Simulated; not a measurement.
Start from Mg3Sb2 (space group P-3m1, No. 164; a = 4.5959 Å, c = 7.2716 Å).

It is then changed as follows: an isotropic linear strain of −2.23 %; the atoms relax in the strained cell.

Levels (PAW): PBE (420 eV, no spin-orbit coupling); r2SCAN (500 eV, without spin-orbit coupling); HSE06 (420 eV, spin-orbit coupling left out); PBE+SOC (420 eV, spin-orbit coupling included).

One geometry, relaxed with PBE, under each level:

The valence-band top lists the three highest levels at Γ (Kramers pairs under SOC), from the VBM.

```tsv
level	band gap	lowest conduction level above the VBM at special points	valence-band top at Γ	electron mass	pressure
PBE	0.19 eV	K 0.19 eV; M 0.34 eV; L 0.54 eV; Γ 1.31 eV	0.00, -0.43, -0.43 eV	0.21 mₑ along c, 0.35 mₑ across (at K)	32.8 kbar
r2SCAN	0.51 eV	K 0.51 eV; M 0.74 eV; L 0.98 eV; Γ 1.84 eV	–	–	24.7 kbar
HSE06	0.58 eV	K 0.58 eV; M 0.79 eV; L 1.01 eV; Γ 1.87 eV	–	–	–
PBE+SOC	0.07 eV	K 0.07 eV; M 0.23 eV; L 0.43 eV; Γ 1.19 eV	0.00, -0.34, -0.90 eV	0.21 mₑ along c, 0.35 mₑ across (at K)	32.7 kbar
```

Single points use the geometry relaxed with PBE. Their cutoffs differ, which shifts pressures a little. HSE06 gaps are upper bounds (no full band path). The spin-orbit shifts are approximate. Spin-orbit coupling, missing from the scalar runs, can matter with Sb. Masses are band curvatures over ±0.01 Å⁻¹ around the edge. No phonon test of stability was made. The zero or small gap of Mg3Sb2 can change with the level of theory.
